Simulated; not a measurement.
Consider Li₂O₂ (space group P6_3/mmc, No. 194; a = 3.123 Å, c = 7.565 Å; with O–O pairs, as in a peroxide).

Now apply this change: a hydrostatic pressure of 5 GPa.

Levels (PAW): PBEsol (420 eV, without spin-orbit coupling); r2SCAN (500 eV, no spin-orbit coupling).

The geometry is relaxed with PBEsol.

| Item | Result |
|---|---|
| PBEsol lowest conduction level above the VBM at special points | Γ 2.28 eV; M 3.14 eV; L 3.41 eV; A 3.47 eV |
| PBEsol smallest direct gap | 2.30 eV |
| PBEsol gap character | indirect, Γ–M (20 % along) → Γ |

Task: What does r2SCAN give at this geometry for the lowest conduction level above the VBM at special points, smallest direct gap and gap character?

Result: The lowest conduction level above the VBM at special points goes from Γ 2.28 eV; M 3.14 eV; L 3.41 eV; A 3.47 eV to Γ 2.99 eV; M 3.87 eV; L 4.18 eV; A 4.24 eV; the smallest direct gap increases by 0.70 eV to 3.00 eV; the gap character stays indirect, Γ–M (20 % along) → Γ.

Single points use the geometry relaxed with PBEsol. Their cutoffs differ, which shifts pressures a little. Load acts through the strain it causes; cell and atoms are relaxed under it. No phonon test of stability was made. Competing high-pressure phases were not computed.
